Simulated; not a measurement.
Pressure series in ScCo

Base system: ScCo in the CsCl type structure (space group Pm-3m, No. 221; non-magnetic).

```
CELL_PARAMETERS angstrom
      3.07157     0.00000     0.00000
      0.00000     3.07157     0.00000
      0.00000     0.00000     3.07157
ATOMIC_POSITIONS crystal
  Sc 0.50000 0.50000 0.50000
  Co 0.00000 0.00000 0.00000
```

Cell and atoms are relaxed at each pressure.

The values are results of PBEsol (plane waves to 420 eV, PAW, spin-orbit coupling left out), not measurements.

Notes on the quantities. enthalpy: H = E + PV relative to the base's energy.

```csv
case,shortest interatomic distance,enthalpy,density
base,2.660 Å,–,5.95 g/cm³
pressure −2 GPa,2.674 Å,-0.18 eV/atom,5.86 g/cm³
pressure −1 GPa,2.667 Å,-0.09 eV/atom,5.91 g/cm³
pressure 0.3 GPa,2.658 Å,+0.03 eV/atom,5.97 g/cm³
pressure 0.7 GPa,2.655 Å,+0.06 eV/atom,5.98 g/cm³
pressure 1.5 GPa,2.650 Å,+0.13 eV/atom,6.02 g/cm³
pressure 3 GPa,2.641 Å,+0.27 eV/atom,6.08 g/cm³
pressure 5 GPa,2.629 Å,+0.44 eV/atom,6.16 g/cm³
pressure 7.5 GPa,2.615 Å,+0.66 eV/atom,6.26 g/cm³
pressure 10 GPa,2.602 Å,+0.87 eV/atom,6.36 g/cm³
```

Load acts through the strain it causes; cell and atoms are relaxed under it. Stability against distortions was not tested. Competing high-pressure phases were not computed. Starting moments died away, wholly or in part, for the base; another magnetic solution may exist. The final runs are not spin-polarised.

The program is a quantum-chemistry and plane-wave code.
